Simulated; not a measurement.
Cell and atoms of molten Si$_{24}$O$_{49}$Ba: The frame is taken from the liquid, at a set temperature of 3500 K (mean kinetic temperature of the stretch 3516 K), run with the CHGNet potential and a short-range wall. O atoms were pushed apart under 1.9 Å during the dynamics, to hinder bonds among them. The volume is set by the preparation, not predicted. It is a model cell: composition and starting density were chosen by hand, and all elements were melted together. The stretch lasted under a few ps.

```yaml
crystal:
  lattice:
    - [10.41185, 0.00000, 0.00000]
    - [0.00000, 10.41185, 0.00000]
    - [0.00000, 0.00000, 10.41185]
  atoms:
    - { symbol: Si, position: [0.63178, 0.44307, 0.27594] }
    - { symbol: Si, position: [0.05989, 0.62467, 0.79569] }
    - { symbol: Si, position: [0.90309, 0.36472, 0.27604] }
    - { symbol: Si, position: [0.56520, 0.85755, 0.99298] }
    - { symbol: Si, position: [0.16046, 0.18120, 0.92437] }
    - { symbol: Si, position: [0.29755, 0.79794, 0.10603] }
    - { symbol: Si, position: [0.92926, 0.08820, 0.29929] }
    - { symbol: Si, position: [0.32974, 0.09571, 0.14961] }
    - { symbol: Si, position: [0.79420, 0.11032, 0.56656] }
    - { symbol: Si, position: [0.10576, 0.45084, 0.51071] }
    - { symbol: Si, position: [0.04067, 0.84871, 0.17364] }
    - { symbol: Si, position: [0.58398, 0.15785, 0.02162] }
    - { symbol: Si, position: [0.94898, 0.02201, 0.81043] }
    - { symbol: Si, position: [0.56935, 0.30755, 0.48493] }
    - { symbol: Si, position: [0.82297, 0.80854, 0.83514] }
    - { symbol: Si, position: [0.76637, 0.83745, 0.53025] }
    - { symbol: Si, position: [0.29602, 0.77299, 0.64990] }
    - { symbol: Si, position: [0.56467, 0.58610, 0.50241] }
    - { symbol: Si, position: [0.08213, 0.46030, 0.06843] }
    - { symbol: Si, position: [0.73908, 0.36431, 0.96669] }
    - { symbol: Si, position: [0.19437, 0.62155, 0.28593] }
    - { symbol: Si, position: [0.28256, 0.21819, 0.45811] }
    - { symbol: Si, position: [0.76810, 0.85566, 0.24752] }
    - { symbol: Si, position: [0.18899, 0.98800, 0.63753] }
    - { symbol: O, position: [0.32757, 0.92016, 0.70436] }
    - { symbol: O, position: [0.63623, 0.71257, 0.58808] }
    - { symbol: O, position: [0.96932, 0.44156, 0.39147] }
    - { symbol: O, position: [0.59114, 0.59800, 0.36156] }
    - { symbol: O, position: [0.49931, 0.36234, 0.34331] }
    - { symbol: O, position: [0.07467, 0.55675, 0.94054] }
    - { symbol: O, position: [0.39683, 0.65500, 0.60865] }
    - { symbol: O, position: [0.27031, 0.14669, 0.81300] }
    - { symbol: O, position: [0.73320, 0.23385, 0.06786] }
    - { symbol: O, position: [0.94922, 0.38956, 0.08424] }
    - { symbol: O, position: [0.95670, 0.22453, 0.24047] }
    - { symbol: O, position: [0.70234, 0.97167, 0.54439] }
    - { symbol: O, position: [0.95685, 0.08616, 0.45253] }
    - { symbol: O, position: [0.17887, 0.32988, 0.97877] }
    - { symbol: O, position: [0.15032, 0.79998, 0.06308] }
    - { symbol: O, position: [0.69799, 0.22094, 0.49961] }
    - { symbol: O, position: [0.81780, 0.45764, 0.87357] }
    - { symbol: O, position: [0.36454, 0.92911, 0.15849] }
    - { symbol: O, position: [0.03108, 0.11989, 0.89662] }
    - { symbol: O, position: [0.82484, 0.77420, 0.38515] }
    - { symbol: O, position: [0.78577, 0.02000, 0.25580] }
    - { symbol: O, position: [0.19176, 0.49535, 0.19269] }
    - { symbol: O, position: [0.30157, 0.16629, 0.31208] }
    - { symbol: O, position: [0.17808, 0.57922, 0.43937] }
    - { symbol: O, position: [0.46624, 0.17255, 0.13632] }
    - { symbol: O, position: [0.43802, 0.21254, 0.52399] }
    - { symbol: O, position: [0.81226, 0.80669, 0.67580] }
    - { symbol: O, position: [0.57430, 0.27290, 0.90875] }
    - { symbol: O, position: [0.42256, 0.79653, 0.92056] }
    - { symbol: O, position: [0.21210, 0.11956, 0.05785] }
    - { symbol: O, position: [0.20706, 0.70027, 0.76027] }
    - { symbol: O, position: [0.63401, 0.83520, 0.18085] }
    - { symbol: O, position: [0.89715, 0.84829, 0.16084] }
    - { symbol: O, position: [0.21357, 0.34452, 0.53407] }
    - { symbol: O, position: [0.05849, 0.72522, 0.27753] }
    - { symbol: O, position: [0.82615, 0.09354, 0.72164] }
    - { symbol: O, position: [0.30823, 0.67840, 0.19146] }
    - { symbol: O, position: [0.18707, 0.83429, 0.55708] }
    - { symbol: O, position: [0.03146, 0.53205, 0.65711] }
    - { symbol: O, position: [0.04347, 0.01387, 0.68345] }
    - { symbol: O, position: [0.63697, 0.44881, 0.10208] }
    - { symbol: O, position: [0.58425, 0.45169, 0.56045] }
    - { symbol: O, position: [0.21921, 0.09828, 0.52431] }
    - { symbol: O, position: [0.61818, 0.99838, 0.01590] }
    - { symbol: O, position: [0.68075, 0.81942, 0.88668] }
    - { symbol: O, position: [0.75992, 0.38017, 0.31829] }
    - { symbol: O, position: [0.91399, 0.92056, 0.89724] }
    - { symbol: O, position: [0.89930, 0.65933, 0.82843] }
    - { symbol: O, position: [0.05314, 0.99471, 0.24317] }
    - { symbol: Ba, position: [0.45010, 0.57813, 0.85665] }
```

Computed with PBE, scalar-relativistic without spin-orbit coupling (plane waves to 420 eV, PAW). Sampling: the zone centre alone; Fermi-Dirac width 0.1 eV; no spin polarisation.

### Question
What static pressure (without the ions' kinetic part) does the frame have on this sampling and cutoff?

### Answer
-4.68 GPa

### Question
Give the DFT forces beside those of the CHGNet potential, and the mean absolute difference of the components.

### Answer

```csv
atom,Fx,Fy,Fz,Fx CHGNet,Fy CHGNet,Fz CHGNet
Si1,-5.39,2.35,-5.17,-5.16,1.99,-4.08
Si2,-1.06,-1.93,-0.97,-1.08,-2.34,-1.32
Si3,3.37,-0.57,-3.06,2.76,-0.46,-2.59
Si4,1.28,-0.45,0.47,1.07,-1.25,0.60
Si5,6.77,3.09,-1.48,5.63,3.43,0.06
Si6,1.10,3.84,-2.37,0.94,3.29,-2.68
Si7,0.07,-4.43,-0.71,-0.14,-4.48,-0.54
Si8,0.01,1.25,3.88,0.48,0.71,4.23
Si9,0.29,-2.27,-1.24,0.63,-2.09,-1.68
Si10,-2.58,5.12,0.37,-2.69,5.23,0.78
Si11,3.78,0.17,3.29,3.93,-0.19,2.95
Si12,1.90,2.87,0.70,1.69,1.88,1.24
Si13,3.74,10.47,-8.27,3.02,9.89,-8.48
Si14,-5.18,-1.65,0.50,-4.89,-1.37,0.21
Si15,1.47,-4.94,-3.30,0.84,-4.95,-3.42
Si16,-1.94,-6.47,0.87,-1.78,-6.39,0.90
Si17,-0.32,-0.07,-1.18,-0.55,-0.98,-1.07
Si18,-0.46,7.75,7.12,-0.97,7.48,6.90
Si19,4.81,-2.38,-4.04,4.79,-2.03,-3.81
Si20,-2.66,-0.65,1.65,-2.87,-0.77,2.75
Si21,-4.34,0.50,1.24,-3.85,0.80,1.16
Si22,3.47,-2.15,0.78,3.40,-1.56,0.53
Si23,1.61,2.15,0.78,1.60,2.07,0.27
Si24,3.25,-0.09,-1.80,2.21,-0.37,-2.82
O25,0.11,0.27,0.62,0.08,0.94,0.85
O26,-0.18,-1.33,-3.51,-0.34,-1.32,-3.24
O27,2.98,-0.27,2.29,3.34,-0.33,1.89
O28,1.41,-2.01,-6.86,1.40,-2.15,-6.90
O29,4.45,0.54,-0.25,4.58,0.88,-0.48
O30,1.56,0.40,0.59,1.81,0.31,0.92
O31,0.44,-0.02,-0.19,0.85,0.21,-0.35
O32,-2.19,0.10,0.56,-1.47,-0.06,0.01
O33,-0.11,-1.48,-0.67,0.32,-0.99,-1.19
O34,-2.21,1.20,4.56,-2.18,1.20,4.24
O35,-0.27,0.99,0.50,-0.26,1.04,0.39
O36,0.49,4.04,-1.22,0.39,4.23,-1.54
O37,-4.08,0.95,2.98,-4.31,0.84,2.97
O38,-2.03,2.80,0.91,-1.83,2.34,0.35
O39,-1.24,1.87,-0.62,-1.23,2.27,-0.60
O40,1.41,-0.54,1.30,1.24,-0.54,1.19
O41,-2.44,-2.59,1.27,-2.47,-2.73,1.12
O42,-0.63,1.06,-0.33,-0.80,1.30,-0.56
O43,-4.86,-0.77,0.08,-4.29,-0.46,0.15
O44,-2.38,2.68,1.26,-2.58,2.80,1.60
O45,0.91,0.39,1.79,1.02,0.89,2.28
O46,-3.44,-1.69,-1.90,-3.89,-2.10,-2.24
O47,-0.53,-0.19,-2.60,-0.72,-0.23,-2.75
O48,0.80,-0.80,-1.04,0.69,-0.89,-1.01
O49,1.03,-1.04,-2.18,1.11,-1.07,-2.51
O50,1.10,2.38,-0.62,0.96,2.19,-0.22
O51,2.30,1.86,0.63,2.75,2.03,0.78
O52,0.60,-0.12,0.01,0.66,0.00,-0.41
O53,1.59,1.50,4.80,1.94,2.01,4.98
O54,0.95,-2.26,2.22,0.82,-2.14,1.66
O55,-2.36,-1.92,2.44,-2.40,-1.73,2.47
O56,-1.78,-1.87,-2.13,-1.75,-2.33,-1.82
O57,-4.60,-2.43,-3.34,-4.92,-2.49,-3.33
O58,-0.47,-0.44,-1.23,-0.39,-0.67,-1.42
O59,3.40,-1.09,-0.64,3.65,-1.38,-0.49
O60,0.19,0.58,-0.23,0.41,0.40,0.31
O61,2.60,-0.72,2.36,2.67,-0.61,2.84
O62,-1.31,1.29,-1.08,-1.12,1.44,-1.04
O63,1.95,-1.37,-1.42,2.21,-1.31,-1.35
O64,-0.16,-1.55,0.95,0.64,-1.39,1.19
O65,0.00,1.25,2.84,0.01,1.51,2.21
O66,0.24,-4.13,1.56,0.28,-4.29,1.63
O67,-1.32,-2.25,2.09,-1.32,-2.42,2.76
O68,-1.51,3.72,-0.90,-1.84,4.83,-1.21
O69,-1.93,-1.47,1.34,-1.64,-1.43,1.15
O70,-0.31,-0.29,0.81,-0.46,-0.37,0.36
O71,-3.13,-7.50,5.15,-2.94,-7.48,5.06
O72,1.59,3.79,0.50,1.52,4.17,0.65
O73,0.09,-0.59,-0.59,0.48,-0.27,-0.61
Ba74,0.30,-2.43,-0.94,0.31,-2.16,-0.83
```
(forces in eV/Å)
Mean absolute difference 0.275 eV/Å against an r.m.s. DFT component of 2.57 eV/Å.
